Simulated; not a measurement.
Base system: TiO$_{2}$ in the anatase structure (space group I4_1/amd, No. 141).

```
TiO2
1.0
   -1.88489     1.88489     4.77588
    1.88489    -1.88489     4.77588
    1.88489     1.88489    -4.77588
Ti O
2 4
Cartesian
  0.00000   0.00000   4.77588
  1.88489   0.00000   2.38794
  0.00000   0.00000   2.79363
  1.88489   0.00000   0.40569
  1.88489   0.00000   4.37019
  0.00000   0.00000   6.75813
```

Cartesian axes are those of the cell as printed.

Method: PBEsol (plane waves to 420 eV, PAW, no spin-orbit coupling).

Strains are applied to the cell and any free atomic positions relax; under biaxial strain the out-of-plane vector relaxes too.

One change was made to it. Results:

```csv
quantity,base,after
smallest direct gap,2.44 eV,2.31 eV
"pressure (mean of the normal stresses, compression positive)",0.00 GPa,0.08 GPa
band gap,2.11 eV,2.06 eV
```

**Question.** Which change produced these results?
A) tensor shear ε_xy = −3.20 %
B) biaxial strain −3.66 %, plane normal [001], relaxed out of plane
C) isotropic strain +0.20 %

**Answer.** A, tensor shear ε_xy = −3.20 %. For comparison, the smallest direct gap in the other runs: biaxial strain −3.66 %, plane normal [001], relaxed out of plane gives 2.77 eV; isotropic strain +0.20 % gives 2.43 eV.

No phonon test of stability was made. All final runs are without spin polarisation.

The program is a quantum-chemistry and plane-wave code.
